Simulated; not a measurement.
NaF: energy against strain

NaF (rock salt, Fm-3m, 12.988 Å³/atom at rest) under an equal strain ε in the (111) plane with the normal axis free, as in a coherent film. PBE in a plane-wave DFT program (PAW, default set), 420 eV, 12×12×12 Γ-centred mesh, Fermi-Dirac smearing 0.05 eV; ions are relaxed within the symmetry of each cell.

Here s stands for strain and y for E less E0.

```csv
strain (%),E less E0 (meV/atom)
-1.25,1.17
-0.83,0.52
-0.42,0.13
0.00,0.00
0.42,0.13
0.83,0.50
1.25,1.10
2.50,?
```

Problem. Fit y against s with a parabola, and predict the withheld value at s = 2.50.

Solution. Least squares gives y = 0.004 - 0.0214·s + 0.7256·s². Residuals (row less fit): 0.005, -0.002, -0.011, -0.004, 0.007, 0.014, -0.011; standard error 0.012 (degrees of freedom: 4). Twice the quadratic coefficient over the volume, 2 × 0.7256 meV × 10⁴ × 0.1602 / 12.988 Å³, is twice the biaxial elastic modulus of this plane = 179 ± 1.8 GPa. At the withheld row, y = 0.004 - 0.0214 × 2.50 + 0.7256 × 2.50² = 4.485 meV/atom. The calculation gives 4.30 meV/atom, 0.185 meV/atom below the prediction (4.3 % of the range of y with the withheld value counted in). The row lies outside the fitted rows, so this is an extrapolation. From the scatter of the fitted rows alone, a prediction at this place has a standard error of 0.044 meV/atom, so the miss is 4.2 times that.

One order more, fitted to all 13 runs of the series, follows each within 0.01, so the miss is the next term of a smooth law. Rows are the converged runs of the series near zero and its far end; series whose fitted rows scatter by over a few per cent of the range, as at a crossing or softening among them, aren't shown in this form. Most that stay on the fit to the last digits aren't either.
